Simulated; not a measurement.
The parent structure is ZnSe in the zinc blende structure (space group F-43m, No. 216; a = 5.733 Å). Axes: x, y, z lie along the cube axes.

Levels (PAW): PBE (420 eV, no spin-orbit coupling); HSE06 (420 eV, scalar-relativistic without spin-orbit coupling).

Its gap is 1.15 eV with PBE and 2.26 eV with HSE06.

One thing is altered: uniaxial strain ε_yy = +1.39 %, all other strain components held at zero; the atoms relax in the strained cell.

With PBE the gap becomes 1.08 eV.

Task: If the HSE06 correction stayed the same, what would the HSE06 gap be, and what does the HSE06 run give?

Result: A rigid correction of +1.11 eV gives 2.19 eV. The HSE06 run gives 2.18 eV, so the two effects roughly add.

Single points use the geometry relaxed with PBE. Stability against distortions was not tested.
